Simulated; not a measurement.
LiOsO3: element substitutions

The reference is LiOsO$_{3}$ (space group R3c, No. 161; a = 5.0296 Å, c = 13.2190 Å (hexagonal axes); a cell from a computed database, its experimental status unchecked).

Each row replaces one element on all its sites; cell and atoms are relaxed.

All numbers come from Kohn–Sham DFT with the PBEsol functional, run with PAW and 420 eV plane waves, no SOC.

```tsv
variant	shortest interatomic distance	density	space group
base	1.926 Å	8.43 g/cm³	R3c (No. 161)
Os → Pb	1.946 Å	7.33 g/cm³	R3c (No. 161)
Li → B	1.384 Å	9.06 g/cm³	R-3c (No. 167)
Li → Ba	1.993 Å	9.85 g/cm³	Pm-3m (No. 221)
```

The magnetic state is the one reached from the starting moments; the real material's order can differ, and small cells can't hold many antiferromagnetic ones. No symmetry-breaking start was tried, so stability is untested. As relaxed here, LiPbO3 and OsBO3 are hypothetical phases, not in the database extracts checked. For BaOsO3 in this form, whether it has been made was not checked. Seeded moments were not kept for the base. No Hubbard U is applied, and correlation can decide whether such a compound is a metal. Spin-polarised in the final run: LiPbO3; the other runs are not.
